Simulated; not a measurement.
**Parameter sweep on LiNbO3 (R3c, 10 atoms in the cell)**

```xyz
10
Lattice="2.6308 1.5189 4.6318 -2.6308 1.5189 4.6318 0.0000 -3.0378 4.6318" Properties=species:S:1:pos:R:3 pbc="T T T"
Li     0.0000     0.0000     3.9949
Li     0.0000     0.0000    10.9426
Nb     0.0000     0.0000     0.1779
Nb     0.0000     0.0000     7.1255
O      1.5929     0.2462     5.7897
O     -1.0097     1.2564     5.7897
O     -0.5832    -1.5026     5.7897
O      0.5832     1.5351     8.1056
O     -1.6211    -0.2625     8.1056
O      1.0378    -1.2727     8.1056
```

Base run A: PBE, PAW files run with an electronic-structure code, self-consistent single point.

Its settings: basis.ecutwfc = 420 eV; kpoints.mp_grid.grid = 5 5 5; kpoints.mp_grid.shift = 0.5 0.5 0.5; hamiltonian.xc = pbe; hamiltonian.pseudopotentials = {kind: paw} (the program's default PAW files); scf.occupations.method = methfessel_paxton; scf.occupations.width = 0.05 eV.

The starting cell was generated: these elements placed on a structure prototype, without a prior relaxation; it need not be a known phase or ordering of this composition. Its lattice was rescaled by a random factor within 2.5 % of one. The program's pressure includes its estimate of the finite-basis (Pulay) stress. The shifted mesh does not hold Γ, so a gap read on it misses any band edge there.

Total energies depend on the potentials, the functional and any Hubbard or dispersion term, so they are compared only between runs that share all of them.

Runs:
- B: hamiltonian.xc: pbe → lda [LDA (PW92)]
- C: hamiltonian.xc: pbe → pbesol [PBEsol]
- D: hamiltonian.xc: pbe → rpbe [RPBE]
- E: hamiltonian.xc: pbe → revpbe [revPBE]
- F: hamiltonian.xc: pbe → blyp [BLYP]
- G: basis.ecutwfc: 420 eV → 500 eV; hamiltonian.xc: pbe → r2scan [r2SCAN]

```csv
run,pressure (GPa),largest force (eV/Å),gap on the mesh (eV)
A,-0.37,0.445,3.103
B,-10.02,0.407,3.042
C,-5.36,0.431,3.063
D,3.41,0.491,3.123
E,2.53,0.481,3.117
F,4.12,0.431,3.133
G,-4.42,0.542,3.501
```

Run G against A: The pressure goes from -0.37 to -4.42 GPa, the largest force goes from 0.445 to 0.542 eV/Å and the gap on the mesh goes from 3.103 to 3.501 eV.

Run F against A: The pressure goes from -0.37 to 4.12 GPa, the largest force goes from 0.445 to 0.431 eV/Å and the gap on the mesh goes from 3.103 to 3.133 eV.

Run C against A: The pressure goes from -0.37 to -5.36 GPa, the largest force goes from 0.445 to 0.431 eV/Å and the gap on the mesh goes from 3.103 to 3.063 eV.

Keys are those of the program.
